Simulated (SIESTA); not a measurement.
Convergence study of the SCF threshold for Ge (R-3m, 2 atoms in the cell)

```xyz
2
Lattice="0.0000 2.8431 2.8431 2.8431 0.0000 2.8431 2.8431 2.8431 0.0000" Properties=species:S:1:pos:R:3 pbc="T T T"
Ge     0.0289     0.0289     0.0289
Ge     1.4216     1.4216     1.4216
```

Level of theory: GGA PBE, numerical atomic orbitals DZP, PseudoDojo PBE standard norm-conserving potentials (rewritten from UPF to PSML) in SIESTA.

Base settings: XC.functional = GGA; XC.authors = PBE; potentials = PseudoDojo PBE standard; PAO.BasisSize = DZP; PAO.EnergyShift = 0.01 Ry; MeshCutoff = 350 Ry; kgrid.MonkhorstPack = 6 6 6; OccupationFunction = FD; ElectronicTemperature = 116.05 K; MaxSCFIterations = 150.

In this ladder: SCF.DM.Tolerance = default; SCF.DM.Converge = false; SCF.H.Converge = false; SCF.FreeE.Converge = true.

The mesh stays at the base's, so the ladder's end is converged at best in this setting alone.

Only quantities that move along the ladder and can be compared are tabulated.

The starting cell has typed, rounded lattice constants, without a prior relaxation at this level. Its lattice was rescaled by up to half a per cent. One atom was moved a little off its site on purpose. Values carry the incompleteness of an atom-centred basis. In the base run, with a pressure of about 4 GPa the cell is away from its equilibrium volume at this level.

Steps (SCF.FreeE.Tolerance): 1.0E-01 eV; 1.0E-02 eV; 1.0E-03 eV; 1.0E-04 eV; 1.0E-05 eV; 1.0E-06 eV; 1.0E-07 eV; 1.0E-08 eV; 1.0E-10 eV; 1.0E-12 eV.

Problem. What is the coarsest SCF.FreeE.Tolerance that holds the pressure within 0.1 GPa of the last step, with all finer ones?

Solution. 1.0E-02 eV; the step before is off by 0.38 GPa.

Problem. What is the coarsest SCF.FreeE.Tolerance that holds the forces within 0.005 eV/Å of the last step, with all finer ones?

Solution. 1.0E-02 eV; the step before is off by 0.020 eV/Å.

Problem. What is the coarsest SCF.FreeE.Tolerance that holds the free energy within 2 meV/atom of the last step, with all finer ones?

Solution. 1.0E-02 eV; the step before is off by 9.9 meV/atom.

```tsv
SCF.FreeE.Tolerance	free energy less the last step's (meV/atom)	pressure (GPa)	largest difference of a force vector from the last step's (eV/Å)
1.0E-01 eV	9.87	3.59	0.020
1.0E-02 eV	0.02	4.04	0.001
1.0E-03 eV	0.02	4.04	0.001
1.0E-04 eV	0.02	4.04	0.001
1.0E-05 eV	0.00	3.97	0.001
1.0E-06 eV	0.00	3.97	0.001
1.0E-07 eV	0.00	3.97	0.000
1.0E-08 eV	0.00	3.97	0.000
1.0E-10 eV	0.00	3.97	0.000
1.0E-12 eV	0.00	3.97	0.000
```
